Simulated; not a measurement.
Base system: KTaO₃ in the cubic perovskite structure (space group Pm-3m, No. 221; a = 3.985 Å). Axes: x, y, z lie along the cube axes.

The values are results of PBEsol (plane waves to 420 eV, PAW, no spin-orbit coupling), not measurements.

The change: every lattice vector is stretched by 3.00 %; the atoms stay on their cubic sites, where the forces vanish by symmetry, so no polar distortion can set in.

Task: Predict the stress tensor and what it implies for the stiffness.

Result: Stress of the strained cell less that of the base (GPa, compression positive):
```
 -14.75    0.00    0.00
   0.00  -14.75    0.00
   0.00    0.00  -14.75
```

Then B = −ΔP/(ΔV/V₀) with ΔV/V₀ = 0.0927 gives secant stiffness values (nonlinear terms included at this strain): B ≈ 159 GPa.

As a check, the harmonic strain energy −½ V₀ Δσ:ε is 52 meV/atom; the computed energy rise is 59 meV/atom.

Whether these cells are dynamically stable was not tested.

The program is a first-principles code.
